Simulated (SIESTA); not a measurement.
A relaxation of cell and atoms of TaN (Fm-3m, 2 atoms in the cell) with SIESTA.

Method of the run: GGA PBE, numerical atomic orbitals TZP, PseudoDojo PBE standard norm-conserving potentials (rewritten from UPF to PSML) (SIESTA).

```xyz
2
Lattice="0.0000 2.2113 2.2113 2.2113 0.0000 2.2113 2.2113 2.2113 0.0000" Properties=species:S:1:pos:R:3 pbc="T T T"
Ta     2.2113     2.2113     2.2113
N      0.0000     0.0000     0.0000
```

Reference input (self-consistent single point, DFT, GGA PBE, numerical atomic orbitals TZP, PseudoDojo PBE standard norm-conserving potentials (rewritten from UPF to PSML)): XC.functional = GGA; XC.authors = PBE; potentials = PseudoDojo PBE standard; PAO.BasisSize = TZP; PAO.EnergyShift = 0.01 Ry; MeshCutoff = 350 Ry; kgrid.MonkhorstPack = 9 9 9; OccupationFunction = MP; OccupationMPOrder = 0; ElectronicTemperature = 2320.9 K; MaxSCFIterations = 150; SCF.Mixer.Method = Pulay. This run's input differs from it in these lines:

```diff
@@ -42,2 +42,7 @@
 Diag.ParallelOverK           true
+MD.TypeOfRun                 Broyden
+MD.Steps                     40
+MD.MaxForceTol               0.02 eV/Ang
+MD.VariableCell              true
+MD.MaxStressTol              0.05 GPa
 WriteForces                  true
```

The program printed (abridged):

```
        iscf     Eharris(eV)        E_KS(eV)     FreeEng(eV)     dDmax    Ef(eV) dHmax(eV)
   scf:    1    -2037.711820    -2049.711116    -2049.725405  1.590039 -0.971394  9.699970
   scf:    2    -2056.845927    -2054.330148    -2054.345823  0.325372 -1.233236  3.245777
   scf:    3    -2054.707164    -2054.597014    -2054.614739  0.067256 -1.447077  1.148194
   scf:    4    -2054.647544    -2054.628499    -2054.646815  0.058250 -1.640838  0.198263
   scf:    5    -2054.630349    -2054.630374    -2054.648911  0.007729 -1.661814  0.026343
   scf:    6    -2054.630495    -2054.630457    -2054.648954  0.004713 -1.660004  0.008051
   scf:    7    -2054.630451    -2054.630455    -2054.648957  0.000346 -1.660165  0.000579
   scf:    8    -2054.630455    -2054.630455    -2054.648957  0.000036 -1.660130  0.000135
   scf:    9    -2054.630455    -2054.630455    -2054.648957  0.000005 -1.660140  0.000003
SCF Convergence by DM+H criterion
max |DM_out - DM_in|         :     0.0000052901
max |H_out - H_in|      (eV) :     0.0000031667
SCF cycle converged after 9 iterations

Using DM_out to compute the final energy and forces

siesta: E_KS(eV) =            -2054.6305

siesta: E_KS - E_eggbox =     -2054.6305

siesta: Atomic forces (eV/Ang):
     1   -0.000000    0.000000   -0.000000
     2   -0.000000    0.000000    0.000000
   Tot   -0.000000    0.000000    0.000000
   Max    0.000000
   Res    0.000000    sqrt( Sum f_i^2 / 3N )
   Max    0.000000    constrained

Stress tensor Voigt[x,y,z,yz,xz,xy] (kbar):        0.32        0.32        0.32       -0.08       -0.08       -0.08
(Free)E + p*V (eV/cell)    -2054.6532
Target enthalpy (eV/cell)    -2054.6490

siesta: Stress tensor (static) (eV/Ang**3):
   [... lines left out ...]
siesta: Pressure (static):         -0.31723371  kBar
siesta: Pressure (total):         -0.31723371  kBar
No target stress found, assuming hydrostatic MD.TargetPressure.
Target stress (kBar)
outcell: Cell volume (Ang**3)        :     21.6266
siesta: FreeEng =     -2054.648957
   [... lines left out ...]
siesta:     0.000198   -0.000053   -0.000053
siesta:    -0.000053    0.000198   -0.000053
siesta:    -0.000053   -0.000053    0.000198

siesta: Cell volume =         21.626574 Ang**3

siesta: Pressure (static):
siesta:                Solid            Molecule  Units
siesta:          -0.00000216         -0.00000216  Ry/Bohr**3
siesta:          -0.00019800         -0.00019800  eV/Ang**3
siesta:          -0.31723371         -0.31723371  kBar
```

The run converged. 

Summary of the result:
- Free energy E − TS: -2054.6490 eV
- Fermi level (on the code's own zero): -1.66 eV
- Pressure: -0.03 GPa
- Final cell: a = b = c = 3.1273 Å, α = β = γ = 60.00°
- Final volume per atom: 10.81 Å³
- Relaxation steps: 1

The starting cell comes from a database of computed structures (which also holds hypothetical and non-ambient phases and stackings), without a prior relaxation at this level. Spin polarisation is off. Values carry the incompleteness of an atom-centred basis.

Cost on one core of a shared machine: roughly 30 s.
